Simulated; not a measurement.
What tensor shear ε_xy = +1.71 % does to TiC

The reference is TiC in the rock salt structure (space group Fm-3m, No. 225; a = 4.3331 Å; relaxed with 0.1 eV smearing). Axes: x, y, z lie along the cube axes.

The change: tensor shear ε_xy = +1.71 % (engineering shear γ = 0.0342), atoms relaxed at fixed cell.

Level of theory: PBE, PAW, 420 eV (spin-orbit coupling left out). Settings: 23×23×23 k-points, 0.1 eV Fermi–Dirac smearing.

| quantity | base | changed | shift |
|---|---|---|---|
| volume per atom | 10.17 Å³ | 10.17 Å³ | 0.00 Å³ |
| space group | Fm-3m (No. 225) | Immm (No. 71) | – |
| shortest interatomic distance | 2.167 Å | 2.167 Å | 0.000 Å |
| energy relative to the base (free energy F) | 0 meV/atom | +6.3 meV/atom | +6.3 meV/atom |
| pressure (mean of the normal stresses, compression positive) | 0.0 GPa | 0.1 GPa | +0.1 GPa |
| band gap | zero | zero | – |
| stress (xx, yy, zz, yz, xz, xy; compression positive) | – | (0.1, 0.1, 0.0, 0.0, 0.0, -5.8) GPa | – |

Final structure:

```xyz
2
Lattice="0.0370 2.1665 2.1665 2.1665 0.0370 2.1665 2.2036 2.2036 0.0000" Properties=species:S:1:pos:R:3 pbc="T T T"
Ti     0.0000     0.0000     0.0000
C      2.2036     2.2036     2.1665
```

The cells carry an imposed strain or load. Stability against distortions was not tested. All final runs are without spin polarisation.
